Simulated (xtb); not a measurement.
xtb 6.7.1, GFN2-xTB: Ti(OEt)3(NEtMe) (CC[O][Ti]([O]CC)([O]CC)[N](C)CC), 37 atoms. The geometry is a generated start, not checked to be a minimum at this level.

method: GFN2-xTB
--acc: 1 (default)
--etemp (K): 300 (default)
detailed input (--input): none: ANC optimiser, Lindh (1995) Hessian, microcycle=20, maxdispl=1.0, hlow=0.01 (default)
basis functions: 85
valence electrons: 86

Charge 0 and multiplicity 1 are set for this test and not shown to be the ground state.

The structure is relaxed from this start with --opt LEVEL for the levels crude, sloppy, loose, lax, normal, tight, vtight, extreme, once each. Up to the end of the extreme run atoms move by at most 2.4 Å along an axis.

Question: Which level is enough to come within 5 meV of the tightest end point?

Answer: tight: 145 cycles against 300, ending 3.3 meV above.

| level | cycles | energy above the extreme run (meV) | gradient norm (eV/Å) |
|---|---|---|---|
| crude | 1 | 150 | 0.19 |
| sloppy | 1 | 150 | 0.19 |
| loose | 1 | 150 | 0.19 |
| lax | 18 | 130 | 0.11 |
| normal | 45 | 130 | 0.033 |
| tight | 145 | 3.3 | 0.0044 |
| vtight | 152 | 3.2 | 0.0028 |
| extreme | 300 | — | 0.0020 |
